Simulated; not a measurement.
Results of PBEsol (plane waves, PAW) for wurtzite ZnTe (metastable phase).

Run with plane-wave cutoff 520 eV, 12×12×6 k mesh (along the axes of the cell as run), Fermi–Dirac smearing 0.01 eV, scalar-relativistic PAW data made under PBE.

Properties against volume:

Shape and atoms are relaxed at each volume.

| V (Å³/atom) | P (GPa) | direct gap at Γ (eV) | c (Å) | a (Å) |
|---|---|---|---|---|
| 26.788 | 2.24 | 1.467 | 6.956 | 4.218 |
| 27.346 | 1.06 | 1.367 | 7.000 | 4.248 |
| 27.904 | 0.00 | 1.272 | 7.042 | 4.278 |
| 28.462 | -0.95 | 1.177 | 7.089 | 4.306 |
| 29.020 | -1.79 | 1.090 | 7.129 | 4.336 |

A straight line through the gaps at Γ against ln V gives a volume deformation potential dE_g(Γ)/d ln V of -4.7 eV: the gap at Γ widens under compression.

Note: the bulk modulus comes from volumes at which shape and atoms were relaxed.

Spin–orbit coupling is not included; with these elements it can move the gap by several tenths of an eV or more.

The program is a code for electronic structure.
